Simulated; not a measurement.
F on the 1x1 (0001) surface of PdCoO2 (cut with top plane Pd), one in a 1x1 cell, energies for each (7.1 Å²). Energies are against ½ F2(g), without zero-point or thermal terms; each row is named by its start.

Host crystal: PdCoO2, a metal or without a clear band gap (PBE).

These are PBE (plane waves to 420 eV, PAW) values and carry that method's errors.

Q: Which site binds most strongly?
A) top Pd
B) bridge Pd-Pd (span 2.9 Å)
C) hollow Pd-Pd-Pd over Co at depth 3.0 Å
D) hollow Pd-Pd-Pd over O at depth 4.0 Å

A: A, top Pd. Adsorption energies: top Pd -2.11 eV; bridge Pd-Pd (span 2.9 Å) -1.66 eV; hollow Pd-Pd-Pd over Co at depth 3.0 Å -1.50 eV; hollow Pd-Pd-Pd over O at depth 4.0 Å -1.49 eV.
